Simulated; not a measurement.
**Unnamed-code run on the (001) slab of Y2C(NO)2 (cut from a parent of space group no. 164; 7 atoms in the cell): self-consistent single point**

Method of the run: PBEsol, default PAW files made with PBE (plane waves; the unnamed code).

Input as run:

Unnamed-code input:
```yaml
crystal:
  lattice:
    - [3.717485, 0.000000, 0.000000]
    - [-1.858742, 3.219436, 0.000000]
    - [0.000000, 0.000000, 20.512912]
  atoms:
    - { symbol: Y, position_ang: [-0.000002, 2.146292, 7.608998] }
    - { symbol: Y, position_ang: [1.858745, 1.073144, 12.903914] }
    - { symbol: C, position_ang: [0.000000, 0.000000, 10.256518] }
    - { symbol: N, position_ang: [0.000000, 0.000000, 11.489097] }
    - { symbol: N, position_ang: [0.000000, 0.000000, 9.023815] }
    - { symbol: O, position_ang: [-0.000002, 2.146292, 13.512922] }
    - { symbol: O, position_ang: [1.858745, 1.073144, 6.999990] }
basis:
  ecutwfc: 420.0
kpoints:
  mp_grid:
    grid: [7, 7, 1]
hamiltonian:
  xc: pbesol
  pseudopotentials:
    kind: paw
scf:
  occupations:
    method: fermi_dirac
    width: 0.01
output:
  forces: true
  eigenvalues: true
  stress: true
```

Log, with long lists cut:

```
WARN the atoms were moved onto the symmetric positions of the space group found under crystal.symmetry.tolerance 1.0e-5 (fractional …
WARN dft: RAYON_NUM_THREADS=1 ignored (pool sized by the plan → 1); use --threads N
Pseudopotentials: kind: paw
Pseudopotential: Y, paw, valence charge 11
Pseudopotential: C, paw, valence charge 4
Pseudopotential: N, paw, valence charge 5
Pseudopotential: O, paw, valence charge 6
Crystal: 7 atoms, lattice volume = 245.503 Å³
Basis set: ecut = 420 eV, 4809 PW (Γ), exchange–correlation on 50×50×288 points (8 copies of the dense FFT grid, shifted against one another)
Bands: 31, of which v1, the nominal top of the filled ones, is band 24 counted from 1 (23 counted from 0)
Symmetry: 12 space group operations
Space group: P-3m1 (ITA 164), of the structure as read, at distance tolerance 6.3e-5 Å
k-points: 8 of 49
PAW frozen core: Y, regenerated for the run's functional, and the local potential with it
PAW frozen core: C, regenerated for the run's functional, and the local potential with it
PAW frozen core: N, regenerated for the run's functional, and the local potential with it
PAW frozen core: O, regenerated for the run's functional, and the local potential with it
Initial density: superposition of atomic densities (neutral atoms: chi_scale 0, normalization atom), corrected by the library's trained network
Initial wavefunctions: pseudopotential atomic-orbital guess
Eigensolver: davidson
Functional: x = pbesol(κ = 0.804, μ = 0.12345679012345678), c = pbesol(β = 0.046)
SCF iter   1: F=—  HF=-9724.556202 eV  |F-HF|=—  |Δ(HF+E_count)|=         —  Δρ=7.01e-3  dr2=1.58e-1  ethr=1.77e-3  ⟨swp⟩=7.2  Hψ=1226  notcnv=0
all-band conjugate gradients solve this SCF's bands
preconditioner: auto → Resta (q_TF=auto, 2.079 Å⁻¹)
SCF iter   2: F=—  HF=-9724.520547 eV  |F-HF|=—  |Δ(HF+E_count)|=   3.57e-2  Δρ=2.44e-3  dr2=1.29e-2  ethr=3.28e-4  ⟨swp⟩=3.0  Hψ=479  notcnv=0  defer=14
SCF iter   3: F=—  HF=-9724.518670 eV  |F-HF|=—  |Δ(HF+E_count)|=   1.88e-3  Δρ=1.06e-3  dr2=2.02e-3  ethr=2.68e-5  ⟨swp⟩=2.1  Hψ=389  notcnv=0  defer=14
SCF iter   4: F=—  HF=-9724.518575 eV  |F-HF|=—  |Δ(HF+E_count)|=   9.46e-5  Δρ=3.98e-4  dr2=2.31e-4  ethr=4.21e-6  ⟨swp⟩=2.0  Hψ=339  notcnv=0  defer=14
SCF iter   5: F=—  HF=-9724.518722 eV  |F-HF|=—  |Δ(HF+E_count)|=   1.47e-4  Δρ=8.67e-5  dr2=1.39e-5  ethr=4.82e-7  ⟨swp⟩=2.8  Hψ=438  notcnv=0  defer=14
SCF iter   6: F=—  HF=-9724.518816 eV  |F-HF|=—  |Δ(HF+E_count)|=   9.33e-5  Δρ=2.75e-5  dr2=1.63e-6  ethr=2.90e-8  ⟨swp⟩=2.0  Hψ=384  notcnv=0  defer=14
SCF iter   7: F=-9724.518816 eV  HF=-9724.518816 eV  |F-HF|=4.72e-8  |Δ(HF+E_count)|=   4.37e-7  Δρ=5.91e-6  dr2=8.08e-8  ethr=2.08e-10  ⟨swp⟩=11.2  Hψ=1284  notcnv=0
SCF 1 converged in 7 iterations: F = -9724.518816 eV  dr2 = 8.08e-8
SCF converged after 7 iterations
Free energy (F): -9724.518816 eV
Harris-Foulkes:  -9724.518816 eV  (|F-HF|=4.72e-8)
Internal energy: -9724.518816 eV  (E = F + TS)
E sigma→0 (E₀):  -9724.518816 eV
Fermi energy:    1.128360 eV
--- Per-component energies (eV) ---
  E_band       = -621.983781
  E_kinetic    = 1303.334414
  E_local      = -22464.547679  (includes V_loc(G=0)·N_el)
  E_nonlocal   = 318.800086
  E_hartree    = 10618.669682
  E_xc         = -653.943825
  E_vxc        = -791.748563  (∫ρ·V_xc dr)
  E_paw        = -6191.434843  (= ΣΔE_a)
  E_vpaw       = -225.153672  (= ΣTr[D̂ρ^β])
  E_aug_tail   = 0.005036  (compensation charges beyond the density's cutoff)
  E_ewald      = 7344.152893
  E_core_change = 0.445420  (= ΣΔE_core)
  E_smearing   = -0.000000  (= −TS)
  E_closure    = 0.000000  (closes the sum)
  Σ components = -9724.518816   (vs F -9724.518816, Δ=0.00e0)
--- Forces (eV/Å), atoms counted from 1 ---
  atom   1  Y      0.00000000    -0.00000000     0.13638541
  atom   2  Y      0.00000000     0.00000000    -0.13638541
  atom   3  C      0.00000000     0.00000000     0.00000000
  atom   4  N      0.00000000    -0.00000000     0.18237702
  atom   5  N      0.00000000     0.00000000    -0.18237702
  atom   6  O     -0.00000000    -0.00000000     0.01010563
  atom   7  O      0.00000000     0.00000000    -0.01010563
  max |Σ_I F_I| component: 6.01e-17 eV/Å
--- Stress (GPa, compression-positive) ---
       -5.360774       0.000000       0.000000
        0.000000      -5.360774       0.000000
        0.000000       0.000000      -0.135688
  P = ⅓ Tr σ = -3.6191 GPa (-36.191 kbar)
  The stress holds the Pulay correction. Without it, at fixed plane waves, as pw.x and ABINIT print it: P = -3.8230 GPa
--- Band table (eV; the first three rows and the last of 8) ---
  k-point 0: bands = ["-41.0469", "-41.0469", "-21.3534", "-21.3334", "-20.8788", "-20.8788", "-20.8787", "-20.8787", "-18.0027", "-16.3454", "-16.0751", "-15.7527", "-6.1823", "-5.1370", "-4.6058", "-4.6058", "-3.0411", "-3.0411", "-2.6018", [...]
  k-point 1: bands = ["-41.0395", "-41.0394", "-21.3320", "-21.3175", "-21.0486", "-21.0428", "-20.8996", "-20.8994", "-17.9592", "-16.1717", "-15.9402", "-15.7636", "-6.2417", "-5.2312", "-4.7784", "-4.6160", "-2.8574", "-2.7928", "-2.5450", [...]
  k-point 2: bands = ["-41.0227", "-41.0226", "-21.4351", "-21.4317", "-21.2293", "-21.2160", "-20.9459", "-20.9456", "-17.8983", "-15.9894", "-15.6614", "-15.6344", "-6.2373", "-5.2443", "-5.2302", "-4.6625", "-2.6048", "-2.4171", "-2.3881", [...]
  k-point 7: bands = ["-41.0037", "-41.0037", "-21.6112", "-21.6101", "-21.1881", "-21.1810", "-21.1632", "-21.1599", "-17.8363", "-15.9327", "-15.3632", "-15.3592", "-6.0430", "-5.4344", "-5.1302", "-4.9661", "-2.6257", "-2.4026", "-2.1185", [...]
```

The run converged in 7 iterations.

The starting cell comes from a database of computed structures (which also holds hypothetical and non-ambient phases and stackings), without a prior relaxation at this level. The slab is cut from that crystal, and its faces are unrelaxed. Its lattice was rescaled by up to half a per cent. Spin polarisation is off, though cut faces can carry moments; a gap of a slab can lie between surface states.
